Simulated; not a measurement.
# Element substitutions in PbTe

Take PbTe in the rock salt structure (space group Fm-3m, No. 225) as the base.

```xyz
2
Lattice="0.0000 3.2674 3.2674 3.2674 0.0000 3.2674 3.2674 3.2674 0.0000" Properties=species:S:1:pos:R:3 pbc="T T T"
Te     0.0000     0.0000     0.0000
Pb     3.2674     3.2674     3.2674
```

Each row replaces one element on all its sites; cell and atoms are relaxed.

Computed with Kohn–Sham DFT with the r2SCAN functional, run with PAW and 500 eV plane waves, no spin-orbit coupling.

| case | band gap | density |
|---|---|---|
| base | 1.09 eV | 7.97 g/cm³ |
| Te → Se | 0.66 eV | 8.06 g/cm³ |
| Te → Ru | zero | 12.60 g/cm³ |
| Te → Cd | zero | 9.20 g/cm³ |

PbTe and PbSe were run on 9×9×9 Γ-centred k-meshes, which leave out the L point, where both have their band edges; gaps read on such a mesh come out too large. Spin-orbit coupling, missing from the scalar runs, can matter with Pb and Te. Whether these cells are dynamically stable was not tested. As relaxed here, RuPb and CdPb are hypothetical phases, not in the database extracts checked. All final runs are without spin polarisation.
